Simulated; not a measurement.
**Pb: response to strain**

Base system: Pb in the fcc (Cu type) structure (space group Fm-3m, No. 225; a = 5.0400 Å; relaxed with 0.1 eV smearing). Axes: x, y, z lie along the cube axes.

Strains are applied to the cell and any free atomic positions relax.

Level of theory: Kohn–Sham DFT with the PBE functional, run with PAW and 420 eV plane waves, scalar-relativistic without spin-orbit coupling.

Notes on the quantities. energy relative to the base: free energy F; pressure: mean of the normal stresses, compression positive.

| case | energy relative to the base | pressure | volume per atom |
|---|---|---|---|
| base | 0 meV/atom | 0.0 GPa | 32.01 Å³ |
| tensor shear ε_xy = +2.00 % | +2.6 meV/atom | 0.1 GPa | 31.99 Å³ |
| tensor shear ε_xy = +1.71 % | +1.9 meV/atom | 0.0 GPa | 32.00 Å³ |
| tensor shear ε_xy = +1.43 % | +1.3 meV/atom | 0.0 GPa | 32.00 Å³ |
| tensor shear ε_xy = +0.57 % | +0.2 meV/atom | 0.0 GPa | 32.01 Å³ |
| tensor shear ε_xy = +1.14 % | +0.8 meV/atom | 0.0 GPa | 32.00 Å³ |
| tensor shear ε_xy = +0.86 % | +0.5 meV/atom | 0.0 GPa | 32.00 Å³ |
| tensor shear ε_xy = +0.29 % | +0.1 meV/atom | 0.0 GPa | 32.01 Å³ |

Whether these cells are dynamically stable was not tested.
